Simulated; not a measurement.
```
CELL_PARAMETERS angstrom
      3.17302     0.00000     0.00000
     -1.58651     2.74792     0.00000
      0.00000     0.00000    20.65493
ATOMIC_POSITIONS crystal
  Hf 0.00000 0.00000 0.99996
  Hf 0.33333 0.66667 0.12392
  Hf 0.66667 0.33333 0.24922
  Hf 0.00000 0.00000 0.37479
  Hf 0.33333 0.66667 0.50021
  Hf 0.66667 0.33333 0.62578
  Hf 0.00000 0.00000 0.75108
  Hf 0.33333 0.66667 0.87504
```

Computed with PBE (plane waves to 420 eV, PAW). No spin–orbit coupling. Its k-point mesh 27×27×6, Fermi–Dirac width 0.1 eV.

Task: This stack holds a planar fault. Which, and at what energy?

Result: 1 × intrinsic fault in 3C of Hf (in a parent form that need not be the stable one), layers hcccccch; about -210 mJ/m² each.
